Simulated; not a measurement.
Take MgSe in the rock salt structure (space group Fm-3m, No. 225; a = 5.473 Å) as the base. Axes: x, y, z lie along the cube axes.

All numbers come from r2SCAN (plane waves to 500 eV, PAW, without spin-orbit coupling), earlier PAW set.

Before the change:

| Item | Result |
|---|---|
| Valley order | X along ⟨100⟩ 2.48 eV; Γ 3.44 eV |

Perturbation: uniaxial strain ε_zz = +0.85 %, all other strain components held at zero; the atoms relax in the strained cell.

Question: What happens to the valley order?

Answer: The valley order (the lowest conduction-band minima on the path, energy above the VBM, named in the base's zone) goes from X along ⟨100⟩ 2.48 eV; Γ 3.44 eV to X along [100] 2.43 eV; X along [001] 2.47 eV; Γ 3.35 eV.

Question: Estimate the effect on the stress.

Answer: The stress (xx, yy, zz, yz, xz, xy; compression positive) is (-0.31, -0.31, -1.01, 0.00, 0.00, 0.00) GPa.

Question: What happens to the hole mass?

Answer: The hole mass comes out as 0.20 mₑ along z, 0.81 mₑ across (at Γ).

The levels and masses belong to the bands next to the band gap. Effective masses come from finite differences of ±0.01 Å⁻¹. Whether these cells are dynamically stable was not tested.

The program is a quantum-chemistry and plane-wave code.
